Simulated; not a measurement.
Worked calculations on one periodic cell of amorphous Hf18O39Lu2: Hf18O39Lu2, 59 atoms, volume 768.6 Å³, made by a melt-quench on the CHGNet potential and relaxed with DFT. O atoms were pushed apart under 1.9 Å during the dynamics, to hinder bonds among them. It is a model cell: composition and starting density were chosen by hand, and all elements were melted together. Cycles of charging were run to anneal it. The numbers are results of PBE, scalar-relativistic without spin-orbit coupling (plane waves to 420 eV, PAW), not measurements. Sampling: a 2×2×2 Γ-centred mesh; Fermi-Dirac width 0.02 eV; no spin polarisation. Its volume was held where the quench left it, its shape was free, and it stands at a mean pressure of 0.0 GPa with stress components up to 0.2 GPa; the relaxation ran on the zone centre alone. Its density is the set 9.045 g/cm³. The cell is small and was quenched far faster than a real film, so it is one sample of the glass.

Four energies for an added electron at PBE on the zone centre alone (charged cells in a uniform background, spin-polarised): neutral at the neutral geometry -334678.129 eV; charged at the neutral geometry -334662.125 eV; charged and relaxed -334662.414 eV; neutral at the charged geometry -334677.511 eV.

**Question.** Find the two relaxation energies and their sum, the reorganisation energy.

**Answer.** On charging: -334662.125 − (-334662.414) = 0.289 eV. On discharging: -334677.511 − (-334678.129) = 0.618 eV. The sum is 0.907 eV. The carrier's level spreads over 12 of the 59 atoms' worth, so it counts as partly localised, most on one Hf atom with neighbours O 2.07 Å, O 2.12 Å, O 2.16 Å, O 2.18 Å, O 2.21 Å, O 2.22 Å, O 2.34 Å (neutral geometry). The values are uncorrected: the image energy of a point charge in this cell, 2.84 × 14.40 / (2 × 9.2) = 2.2 eV before screening, is screened by electrons alone at the fixed geometry and by ions too after relaxing, and the carrier can be spread before it relaxes, so each term can be off by up to that value times 1/ε∞, some tenths of an eV. PBE's self-interaction favours spread-out carriers, so a hybrid can localise more.

Four energies for a hole at PBE on the zone centre alone (charged cells in a uniform background, spin-polarised): neutral at the neutral geometry -334678.129 eV; charged at the neutral geometry -334690.084 eV; charged and relaxed -334690.348 eV; neutral at the charged geometry -334677.147 eV.

**Question.** Find the two relaxation energies and their sum, the reorganisation energy.

**Answer.** On charging: -334690.084 − (-334690.348) = 0.264 eV. On discharging: -334677.147 − (-334678.129) = 0.982 eV. The sum is 1.246 eV. The carrier's level spreads over 3 of the 59 atoms' worth, so it counts as localised, most on one O atom with neighbours Hf 2.06 Å, Lu 2.16 Å, Hf 2.16 Å (neutral geometry). The values are uncorrected: the image energy of a point charge in this cell, 2.84 × 14.40 / (2 × 9.2) = 2.2 eV before screening, is screened by electrons alone at the fixed geometry and by ions too after relaxing, and the carrier can be spread before it relaxes, so each term can be off by up to that value times 1/ε∞, some tenths of an eV. PBE's self-interaction favours spread-out carriers, so a hybrid can localise more.
